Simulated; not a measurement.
Consider the following.

```
CELL_PARAMETERS angstrom
      3.66113     0.00000     0.00000
     -1.83056     3.17063     0.00000
      0.00000     0.00000     5.96663
ATOMIC_POSITIONS crystal
  Sn 0.00000 0.00000 0.00000
  S  0.33333 0.66667 0.24547
  S  0.66667 0.33333 0.75453
```

No spin polarisation.

Computed with r2SCAN+rVV10, PAW, 500 eV (no spin-orbit coupling), earlier PAW set. k-mesh 10×10×6 (Γ-centred); smearing 0.05 eV (Fermi–Dirac).

Task: Estimate the space group.

Result: P-3m1 (No. 164).

Task: What band gap does the calculation give?

Result: 1.76 eV.

Whether these cells are dynamically stable was not tested. The cell was made from TiS2 by this change: Ti → Sn.
